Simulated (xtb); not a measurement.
xtb 6.7.1, GFN2-xTB: Sr(Br)(nacnac)(dme) (CC1=CC(C)=[N](C)->[Sr]2([Br])([N]1C)<-[O](C)CC[O]->2C), 40 atoms. The geometry is a generated start, not checked to be a minimum at this level.

```yaml
method: GFN2-xTB
"--acc": 1 (default)
"--etemp (K)": 300 (default)
detailed input (--input): "none: ANC optimiser, Lindh (1995) Hessian, microcycle=20, maxdispl=1.0, hlow=0.01 (default)"
basis_functions: 103
valence_electrons: 98
```

The structure is relaxed from this start with --opt LEVEL for the levels crude, sloppy, loose, lax, normal, tight, vtight, extreme, once each. Up to the end of the extreme run atoms move by at most 1.2 Å along an axis.

Task: What is the loosest level that ends within 1 meV of the extreme run, and how many cycles does it take?

Result: vtight: 94 cycles against 94, ending 0.000 meV above.

| level | cycles | energy above the extreme run (meV) | gradient norm (eV/Å) |
|---|---|---|---|
| crude | 1 | 83 | 0.072 |
| sloppy | 1 | 83 | 0.072 |
| loose | 1 | 83 | 0.072 |
| lax | 1 | 83 | 0.072 |
| normal | 44 | 6.6 | 0.010 |
| tight | 48 | 6.3 | 0.041 |
| vtight | 94 | under 0.01 | 0.0018 |
| extreme | 94 | — | 0.0018 |
